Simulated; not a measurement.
```xyz
2
Lattice="0.0850 3.1130 3.0827 3.1130 0.0850 3.0827 3.1980 3.1980 0.0000" Properties=species:S:1:pos:R:3 pbc="T T T"
Pb     0.0000     0.0000     0.0000
Se     3.1980     3.1980     3.0827
```

The numbers are results of r2SCAN with spin-orbit coupling, rigid bands (plane waves, PAW), not measurements. Condition of this run: uniaxial stress along [110] of -2 GPa (compression positive) (the target of the relaxation). How the cell was made: cell and atoms relaxed with r2SCAN, then loaded as said.

Q: Is this a good metal at this level?

A: No. No gap is resolved, and few carriers conduct, as in a semimetal or a zero-gap semiconductor. N(E_F) = 0.0084 states/eV a cell at 300 K and the Drude plasma energy along the best axis is 0.29 eV, far under that of a simple or noble metal, by more than a factor of ten.
